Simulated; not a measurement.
Input:

```
CELL_PARAMETERS angstrom
      0.00000     2.07238     2.12930
      2.07238     0.00000     2.12930
      2.07238     2.07238     0.00000
ATOMIC_POSITIONS crystal
  Mg 0.00000 0.00000 0.00000
  O  0.50000 0.50000 0.50000
```

All values below come from PBE, rigid bands (plane waves, PAW, scalar-relativistic). Condition of this run: biaxial stress in (001) of 6 GPa (compression positive) (the target of the relaxation). Cell: cell and atoms relaxed with PBEsol, then loaded as said.

Task: Predict the electron conductivity mass (n e² τ/σ) at 300 K, by direction if it differs.

Result: 0.37 (x), 0.37 (y), 0.35 (z) mₑ.

Task: What conductivity effective mass do dilute holes have at 300 K?

Result: 2.3 (x), 2.3 (y), 1.93 (z) mₑ.

Task: And the band gap?

Result: 4.91 eV at this level; semilocal functionals usually fall short of the measured gap.

Rigid bands, one relaxation time for all states, no polarons. Spin-orbit coupling is left out. Geometry: cell and atoms relaxed with PBEsol.
